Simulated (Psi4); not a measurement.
Psi4 1.11, HF/def2-svp: Ti(NH2)3(Me) ([CH3][Ti]([NH2])([NH2])[NH2]), 14 atoms. The geometry is a generated start, not checked to be a minimum at this level.

- task: energy
- method: scf
- basis: def2-svp
- memory: 32 GB
- maxiter: 100
- keys of the molecule block: symmetry c1
- scf_type: df (default)
- guess: auto, which took SAD (default)
- e_convergence: 1e-06 (default)
- d_convergence: 1e-06 (default)
- basis functions: 132

Settings of this run: scf_initial_accelerator = adiis, diis_max_vecs = 10, damping_percentage = 30, level_shift = 0, level_shift_cutoff = 0.01, soscf = false, soscf_start_convergence = 0.01; 16 threads.

```tsv
iteration	total energy (Hartree)	delta E	RMS of [F,P]
1	-1054.14650452669730	-1.61756e+00	7.46004e-03
2	-1054.32898898440612	-1.82484e-01	6.25141e-03
3	-1055.50149659993849	-1.17251e+00	1.03322e-03
4	-1054.42491923005036	1.07658e+00	9.60600e-04
5	-1054.75069394323327	-3.25775e-01	2.64562e-04
6	-1054.62495683320549	1.25737e-01	7.11142e-05
7	-1054.64125708413280	-1.63003e-02	5.18529e-05
8	-1054.64502523395913	-3.76815e-03	3.10932e-05
9	-1054.64247422205472	2.55101e-03	1.08240e-05
10	-1054.64216239247912	3.11830e-04	9.93822e-06
11	-1054.64159826893797	5.64124e-04	4.13556e-06
12	-1054.64133738180840	2.60887e-04	1.44312e-06
13	-1054.64085402453907	4.83357e-04	8.23533e-07
14	-1054.64068507945490	1.68945e-04	6.19793e-07
15	-1054.64062272674073	6.23527e-05	4.08633e-07
16	-1054.64061798848616	4.73825e-06	1.39883e-07
17	-1054.64061484475224	3.14373e-06	6.94725e-08
18	-1054.64062388746925	-9.04272e-06	1.08238e-07
19	-1054.64061573813683	8.14933e-06	1.05677e-07
20	-1054.64062192794859	-6.18981e-06	9.45484e-08
21	-1054.64062024188411	1.68606e-06	7.58460e-08
22	-1054.64062311127509	-2.86939e-06	5.14047e-08
23	-1054.64062163629774	1.47498e-06	2.40358e-08
24	-1054.64061818872415	3.44757e-06	6.77405e-09
25	-1054.64061660249558	1.58623e-06	5.31676e-09
26	-1054.64061726502791	-6.62532e-07	7.19666e-09
```

It converged after 26 SCF iterations.

Problem. Which change of one setting makes this cycle converge in far fewer steps?

Solution. Several could match; the one computed here: damping_percentage = 0 (default) (9 SCF iterations), all else kept. With more settings changed, the fewest of all runs of this system: damping_percentage = 0 (default), soscf = true (6). These second-order steps hold inner iterations, so fewer steps isn't less work: this run took 22 Fock builds, against 10 for the run with 9 iterations. The first change moves the result by: energy 0.0028 meV/atom, which is no more than the looseness of the convergence thresholds.
